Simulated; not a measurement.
# bulk hexagonal BN (AA'): the defect Ca interstitial

These are PBE-D3(BJ), PAW (plane waves to 420 eV) values and carry that method's errors. A supercell of 64 sites (4×4×1 repeats of a cell of 4 atoms) was used; the energies come from a 2×2×3 Γ-centred sampling of its zone. Site at the start: void with 6B6N nearest. A cell of this size leaves errors of a few tenths of an eV. Levels are measured in PBE's own, too narrow, gap. Spin–orbit coupling is left out. Each state is the lowest found from its start.

The name describes the start; the neighbours show where the atoms ended. In both charge states the BN layers slid against each other, from AA' (B over N) to a stacking with B over B, and Ca sits between two such B atoms. The cell is only two layers thick, so this slide changes the stacking of the whole host and the moves in the table include it; a lone Ca atom in a thick crystal need not do the same.

```csv
charge,moment (μB),point group,largest move off a lattice site (Å),neighbours of the last Ca atom of the defect at the end (Å)
+1,1.0,D3d,1.02,"B 2.37, B 2.37, N 2.42, N 2.42, N 2.42, N 2.42, N 2.42, N 2.42 (the shell may go on)"
0,not spin-polarised,D3d,1.08,"N 2.39, N 2.39, N 2.39, N 2.39, N 2.40, N 2.40, B 2.45, B 2.45 (the shell may go on)"
```

Point groups are those of the whole cell at tolerances of 0.03 and 0.1 Å ("near" where only the looser one holds); none is given for unsettled states.
